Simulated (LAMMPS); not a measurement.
MD of ZrO2 (fluorite) with 8 % of Zr sites La at zero pressure over temperature, 758 atoms (20 La, 236 Zr and 502 O, so that some O sites are vacant); each row names its start.

Computed with classical MD, Buckingham potential of Lewis and Catlow, J. Phys. C 18, 1149 (1985), first set, used with rigid ions (no shells), PPPM sums, short-range terms cut at 10 Å, modified for these runs by an r^-4 repulsive force inside the short-range force's maximum; code LAMMPS.

```json
[
 {"T (K), start": "1200, crystal", "state": "slow or partial motion within 100 ps", "volume": "11.7550 ± 0.0007 Å³/atom", "enthalpy": "-35.8385 ± 0.0007 eV/atom", "first peak of g(r), O-Zr": "2.17 Å, height 6.4", "coordination number of O by Zr": "3.69 (counted to 3.22 Å)"},
 {"T (K), start": "1500, crystal", "state": "crystal in place, with slow hops of O within 100 ps", "volume": "11.8235 ± 0.0007 Å³/atom", "enthalpy": "-35.764 ± 0.001 eV/atom", "first peak of g(r), O-Zr": "2.17 Å, height 5.8", "coordination number of O by Zr": "3.68 (counted to 3.26 Å)"},
 {"T (K), start": "2000, crystal", "state": "crystal in place, with slow hops of O within 100 ps", "volume": "11.965 ± 0.002 Å³/atom", "enthalpy": "-35.622 ± 0.002 eV/atom", "first peak of g(r), O-Zr": "2.15 Å, height 5.2", "coordination number of O by Zr": "3.68 (counted to 3.30 Å)"}
]
```

Caution: the potential ionic pair potential lewis1985a is fitted to static crystal properties with a polarisable anion, which is rigid here.

Caution: the random arrangement on this lattice is imposed, and need not be a phase that exists in equilibrium. It differs from row to row, which can shift the enthalpies against each other by more than their statistical uncertainties.

States go by the mean squared displacement: a species diffuses where it passes 1.5 Å², still rises and gives D over 1e-6 cm²/s; a crystal has left its structure where atoms lie 0.35 Å off their sites on average or a cubic box changes its shape by 3 %, or the axial ratios of another lie 8 % off the starting cell's, which the potential's own relaxation can also do.

Uncertainties are statistical and leave out the potential's own error.
